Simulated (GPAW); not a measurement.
```xyz
6
Lattice="0.0000 5.4873 5.4873 2.7437 0.0000 2.7437 2.7437 2.7437 0.0000" Properties=species:S:1:pos:R:3 pbc="T T T"
Ca     0.0000     0.0000     0.0200
Ca     0.0000     2.7437     2.7437
F      1.3718     1.3718     1.3718
F      1.3718     4.1155     4.1155
F      4.1155     4.1155     4.1155
F      4.1155     6.8591     6.8591
```

Computed with PBE, GPAW PAW datasets PBE (gpaw-data 1.0.1) (plane waves; GPAW 25.7.0).

The set-up and first iterations of a GPAW log for CaF₂ (Cm, 6 atoms in the cell):

```
Input parameters:
  convergence: {bands: -2,
                forces: 0.001}
  kpts: [3 5 5]
  maxiter: 150
  mode: {ecut: 900,
         name: pw}
  nbands: -4
  occupations: {name: fermi-dirac,
                width: 0.02}
  symmetry: {symmorphic: False,
             tolerance: 0.0005}
  xc: PBE

species:
  Ca:
    name: Calcium
    Z: 20.0
    valence: 10
    core: 10
    charge: 0.0
    file: Ca.PBE.gz

    # Using partial waves for Ca as LCAO basis

  F:
    name: Fluorine
    Z: 9.0
    valence: 7
    core: 2
    charge: 0.0
    file: F.PBE.gz

    # Using partial waves for F as LCAO basis

Reference energy: -47878.061605  # eV

Spin-paired calculation

Convergence criteria:
 Maximum [total energy] change in last 3 cyles: 0.0005 eV / valence electron
 Maximum integral of absolute [dens]ity change: 0.0001 electrons / valence electron
 Maximum integral of absolute [eigenst]ate change: 4e-08 eV^2 / valence electron
   [... lines left out ...]
  old densities: 5
  Damping of long wavelength oscillations: 50

Hamiltonian:
  XC and Coulomb potentials evaluated on a 108*54*54 grid
  External potential:
    NoExternalPotential

XC parameters: PBE with 2 nearest neighbor stencil

Number of atoms: 6
Number of atomic orbitals: 26
Number of bands in calculation: 28
Number of valence electrons: 48
Bands to converge: 26

Density initialized from atomic densities
  26 bands from LCAO basis set
  2 bands from random numbers

Atomic positions and initial magnetic moments

Positions:
   0 Ca    -0.000000   -0.000003    0.019998    ( 0.0000,  0.0000,  0.0000)
   1 Ca     0.000000    2.743650    2.743650    ( 0.0000,  0.0000,  0.0000)
   2 F      1.371825    1.371825    1.371825    ( 0.0000,  0.0000,  0.0000)
   3 F      1.371825    4.115475    4.115475    ( 0.0000,  0.0000,  0.0000)
   4 F      4.115475    4.115475    4.115475    ( 0.0000,  0.0000,  0.0000)
   5 F      4.115475    6.859125    6.859125    ( 0.0000,  0.0000,  0.0000)

Unit cell:
           periodic     x           y           z      points  spacing
  1. axis:    yes    0.000000    5.487300    5.487300    54     0.1173
  2. axis:    yes    2.743650    0.000000    2.743650    27     0.1173
  3. axis:    yes    2.743650    2.743650    0.000000    27     0.1173

  Lengths:   7.760214   3.880107   3.880107
  Angles:   60.000000  60.000000  60.000000

Effective grid spacing dv^(1/3) = 0.1280
     iter     time        total  log10-change:
                         energy   eigst   dens  force
iter:   1 --:--:--   -36.417025   +0.78
iter:   2 --:--:--   -35.995642   +0.34  -1.18
iter:   3 --:--:--   -34.811929   +0.30  -1.23
iter:   4 --:--:--   -34.830892   +0.05  -1.44
iter:   5 --:--:--   -35.175713   -0.35  -1.55
iter:   6 --:--:--   -34.872470   -0.41  -1.77
iter:   7 --:--:--   -34.898456   -0.74  -2.76
iter:   8 --:--:--   -34.877033   -0.95  -2.27
iter:   9 --:--:--   -34.876302c  -1.10  -2.83
iter:  10 --:--:--   -34.876344c  -1.22  -3.80
iter:  11 --:--:--   -34.876459c  -1.20  -3.92
iter:  12 --:--:--   -34.876339c  -1.31  -3.47
iter:  13 --:--:--   -34.876335c  -1.50  -4.09c
iter:  14 --:--:--   -34.876407c  -1.64  -4.18c
iter:  15 --:--:--   -34.876327c  -1.76  -3.57
iter:  16 --:--:--   -34.876328c  -1.94  -4.49c
iter:  17 --:--:--   -34.876330c  -1.75  -4.54c
iter:  18 --:--:--   -34.876328c  -1.93  -4.35c
iter:  19 --:--:--   -34.876329c  -2.10  -4.66c
iter:  20 --:--:--   -34.876329c  -2.26  -4.71c
```

### Question
How does the run end?

### Answer
The run ended unconverged after 150 iterations. It gives no final result for the task that was set. The log goes on:

```
   [... 126 lines left out ...]
iter: 147 --:--:--   -34.876329c  -6.64  -13.99c
iter: 148 --:--:--   -34.876329c  -6.65  -13.98c
iter: 149 --:--:--   -34.876329c  -6.64  -14.02c
iter: 150 --:--:--   -34.876329c  -6.67  -14.06c

Did not converge!

Here are some tips:

1) Make sure the geometry and spin-state is physically sound.
2) Use less aggressive density mixing.
3) Solve the eigenvalue problem more accurately at each scf-step.
4) Use a smoother distribution function for the occupation numbers.
5) Try adding more empty states.
6) Use enough k-points.
7) Don't let your structure optimization algorithm take too large steps.
8) Solve the Poisson equation more accurately.
9) Better initial guess for the wave functions.

See details here:

    https://gpaw.readthedocs.io/documentation/convergence.html
Traceback (most recent call last):
   [... frames left out ...]
gpaw.KohnShamConvergenceError: Did not converge!  See text output for help.
```

The starting cell has typed, rounded lattice constants, without a prior relaxation at this level. Its lattice was rescaled by up to half a per cent. For this run, on top of that: 2 x 1 x 1 supercell, one Ca atom moved by 0.02 angstrom along z.

The run was DFT PBE, plane waves, GPAW PAW datasets PBE (gpaw-data 1.0.1). Main settings of its input:

* **mode**: pw
* **ecut**: 900 eV
* **xc**: PBE
* **kpts**: 3 5 5
* **mesh shift (steps)**: 0 0 0
* **occupations.name**: fermi-dirac
* **occupations.width**: 0.02 eV
* **nbands**: -4
* **convergence.forces**: 0.001 eV/Å
* **convergence.bands**: -2
* **symmetry.symmorphic**: false
* **symmetry.tolerance**: 0.0005
